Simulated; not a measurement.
By hand: formation energy of BiP (rock salt, Fm-3m) from the elements

We look at the formation energy of BiP (rock salt, Fm-3m) from the elements. Reaction: P (black phosphorus) + Bi (R-3m) → BiP (rock salt). The sign is products less reactants. The value is per atom of the solid.

BiP (rock salt, Fm-3m), 2 atoms in the cell; this is a structure built by hand that this text hasn't matched to a measured one. Conventional cell: a = 5.7711 Å, b = 5.7711 Å, c = 5.7711 Å, α = 90.00°, β = 90.00°, γ = 90.00°.

Method: PAW, neutral cells at 0 K with nuclei at rest, on structures from PBE+D3(BJ). The program runs with its default PAW set. Other levels take these structures, unless marked own geometry. Spin-orbit coupling is left out.

Total energies of the cells in eV, at zero smearing width. They compare only within one column; the weights balance every element.

```csv
cell,atoms,weight,PBE+D3(BJ),r2SCAN+D4 (own geometry)
BiP (rock salt),2,+4,-13152.92222,-13170.28729
P (black phosphorus),4,−1,-3024.16021,-3037.21033
Bi (R-3m),2,−2,-24793.99222,-24822.41714
```

PBE+D3(BJ): 4 × (-13152.92222) − (-3024.16021) − 2 × (-24793.99222) = 0.456 eV; dividing by 8 atoms gives 0.06 eV/atom.

r2SCAN+D4 (own geometry): 4 × (-13170.28729) − (-3037.21033) − 2 × (-24822.41714) = 0.895 eV; dividing by 8 atoms gives 0.11 eV/atom.

What follows from the PBE+D3(BJ) value: A formula unit of BiP has 2 atoms, so it forms with 0.0570 × 2 = 0.114 eV, or 11.0 kJ/mol at 96.485 kJ/mol per eV.
